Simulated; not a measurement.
Starting geometry of a relaxation of a model of amorphous Si$_{56}$O$_{56}$C$_{28}$, as a machine-learned potential (CHGNet) left it. It is a model cell: composition and starting density were chosen by hand, and all elements were melted together.

```
CELL_PARAMETERS angstrom
     12.58646     0.00000     0.00000
      0.00000    12.58646     0.00000
      0.00000     0.00000    12.58646
ATOMIC_POSITIONS crystal
  Si 0.53487 0.90900 0.24965
  Si 0.06144 0.27640 0.18657
  Si 0.09271 0.10659 0.88063
  Si 0.32093 0.75400 0.21679
  Si 0.58128 0.62819 0.66189
  Si 0.66484 0.25363 0.88976
  Si 0.48059 0.41256 0.25560
  Si 0.00365 0.93100 0.03779
  Si 0.50206 0.94380 0.79773
  Si 0.38987 0.00524 0.56690
  Si 0.17779 0.08455 0.31177
  Si 0.45771 0.36651 0.77170
  Si 0.32743 0.58722 0.04313
  Si 0.02408 0.26418 0.94813
  Si 0.60903 0.50017 0.48229
  Si 0.71484 0.14264 0.30051
  Si 0.25063 0.90280 0.11719
  Si 0.13595 0.83783 0.36752
  Si 0.51404 0.13371 0.99708
  Si 0.96859 0.63242 0.31762
  Si 0.20942 0.52484 0.58535
  Si 0.40787 0.55143 0.42841
  Si 0.25971 0.87186 0.58159
  Si 0.50754 0.72467 0.22999
  Si 0.43878 0.16748 0.77043
  Si 0.91533 0.47087 0.84742
  Si 0.22082 0.37684 0.80544
  Si 0.73449 0.03825 0.52729
  Si 0.76837 0.90144 0.31238
  Si 0.19081 0.60865 0.37503
  Si 0.33344 0.79057 0.91228
  Si 0.84861 0.29763 0.03040
  Si 0.86529 0.65056 0.97306
  Si 0.50561 0.39544 0.95285
  Si 0.59965 0.20878 0.66573
  Si 0.88936 0.43433 0.22605
  Si 0.77407 0.33039 0.42736
  Si 0.89940 0.07874 0.59993
  Si 0.09258 0.06758 0.62514
  Si 0.30157 0.24227 0.16567
  Si 0.35661 0.66328 0.65897
  Si 0.85059 0.06713 0.78131
  Si 0.79665 0.69858 0.47576
  Si 0.93374 0.12119 0.18153
  Si 0.63893 0.69452 0.07329
  Si 0.59097 0.86350 0.58665
  Si 0.52369 0.69627 0.41573
  Si 0.28717 0.20807 0.97847
  Si 0.12721 0.29922 0.59958
  Si 0.87281 0.85126 0.84674
  Si 0.75867 0.99261 0.08320
  Si 0.88942 0.26494 0.56675
  Si 0.09648 0.61085 0.94844
  Si 0.72534 0.99073 0.89833
  Si 0.81088 0.63989 0.72210
  Si 0.82466 0.24869 0.79242
  O  0.85941 0.70809 0.83606
  O  0.93240 0.84241 0.96762
  O  0.83460 0.40007 0.11422
  O  0.25074 0.31840 0.91851
  O  0.68261 0.63840 0.74357
  O  0.70593 0.91705 0.55976
  O  0.72528 0.02900 0.38473
  O  0.99003 0.65273 0.01426
  O  0.57159 0.50898 0.61076
  O  0.15692 0.29464 0.72719
  O  0.39542 0.14081 0.92764
  O  0.14872 0.17635 0.56274
  O  0.05571 0.14858 0.25204
  O  0.02579 0.01459 0.94085
  O  0.83602 0.53110 0.93440
  O  0.13427 0.72332 0.88340
  O  0.90437 0.56425 0.22641
  O  0.18498 0.30745 0.17171
  O  0.81804 0.39714 0.32589
  O  0.84266 0.15455 0.26995
  O  0.29686 0.63852 0.16259
  O  0.86554 0.52323 0.73294
  O  0.77358 0.69228 0.05233
  O  0.49538 0.93320 0.53054
  O  0.43062 0.85524 0.85592
  O  0.64432 0.11525 0.58118
  O  0.00459 0.37485 0.24662
  O  0.11229 0.08220 0.75525
  O  0.83126 0.69987 0.60706
  O  0.16344 0.85056 0.49290
  O  0.28952 0.87806 0.99582
  O  0.29453 0.53454 0.36036
  O  0.52751 0.27074 0.99907
  O  0.33659 0.41349 0.75720
  O  0.15723 0.60854 0.50051
  O  0.00509 0.33051 0.56748
  O  0.20283 0.56471 0.00617
  O  0.82659 0.31045 0.67353
  O  0.11719 0.91087 0.09811
  O  0.46852 0.65258 0.72219
  O  0.57613 0.87818 0.71513
  O  0.39293 0.32107 0.21932
  O  0.08476 0.57115 0.31405
  O  0.19795 0.40042 0.55102
  O  0.74060 0.86226 0.87728
  O  0.38154 0.68627 0.97523
  O  0.20554 0.11178 0.94622
  O  0.70901 0.41875 0.49489
  O  0.22788 0.73413 0.33437
  O  0.33968 0.76467 0.58072
  O  0.68939 0.23827 0.38365
  O  0.34472 0.55529 0.56982
  O  0.78436 0.80943 0.40449
  O  0.15568 0.95359 0.31305
  O  0.89348 0.62686 0.42458
  O  0.42268 0.03156 0.72682
  C  0.89530 0.91688 0.23794
  C  0.67972 0.90498 0.19113
  C  0.65721 0.64621 0.46883
  C  0.50454 0.45373 0.39098
  C  0.33990 0.01549 0.16905
  C  0.62814 0.13058 0.17881
  C  0.90421 0.98527 0.13772
  C  0.96220 0.83936 0.26055
  C  0.43212 0.48271 0.04468
  C  0.22922 0.72535 0.83237
  C  0.72996 0.21052 0.01810
  C  0.58034 0.04706 0.88042
  C  0.96968 0.22680 0.08333
  C  0.70455 0.13133 0.09344
  C  0.45643 0.01405 0.17672
  C  0.13516 0.49313 0.79029
  C  0.28560 0.10298 0.21538
  C  0.60516 0.82130 0.14826
  C  0.58552 0.14869 0.80902
  C  0.49672 0.50739 0.13772
  C  0.17873 0.56802 0.71652
  C  0.55702 0.60137 0.15002
  C  0.01799 0.76976 0.31449
  C  0.59545 0.72171 0.55067
  C  0.90365 0.32934 0.88797
  C  0.05088 0.51208 0.85915
  C  0.24603 0.65496 0.74683
  C  0.52486 0.09526 0.14072
```

Calculation: PBE, scalar-relativistic without spin-orbit coupling (plane waves to 420 eV, PAW). Sampling: the zone centre alone; Fermi-Dirac width 0.02 eV; no spin polarisation. The cell may change its volume and shape.

Cut-offs for bonds: Si-Si 2.60 Å, Si-O 2.22 Å, Si-C 2.19 Å, O-O 1.58 Å, O-C 1.70 Å, C-C 1.78 Å. Two cations that share two anions don't count as bonded, nor two that share one unless they lie closer than Si-Si 2.38 Å, Si-C 2.00 Å, C-C 1.63 Å.

Q: What does the relaxation do?

A: The energy falls by 69 meV/atom in 38 steps, and the largest force component goes from 2.24 to 0.027 eV/Å. The run converged. The volume changes by -0.2 %, to 1990.1 Å³ (the energy change holds a step of up to some meV/atom where a fresh plane-wave basis is taken at the new cell). Stress components of up to 0.0 GPa stay. Mean coordination at one set of cut-offs (Si-Si neighbours included): Si 3.86 to 4.00, O 2.14 to 2.12, C 3.29 to 3.25. A later run seeded with moments lost them.

Q: Which 12 atoms move most, and how (Å, apart from the cell's own change and a common shift)?

A: 
```
atom     dx     dy     dz
----  -----  -----  -----
Si25   0.37   0.27  -1.11
Si14  -0.80  -0.66  -0.47
Si34  -0.92  -0.43   0.12
Si4    0.47  -0.17  -0.61
O112  -0.31  -0.72   0.05
O110   0.52  -0.44  -0.35
O92    0.15  -0.38  -0.62
C130   0.55  -0.30   0.39
O102  -0.14   0.28   0.64
O90   -0.47  -0.47  -0.16
Si56  -0.38   0.44  -0.35
O66   -0.65  -0.12  -0.11
```
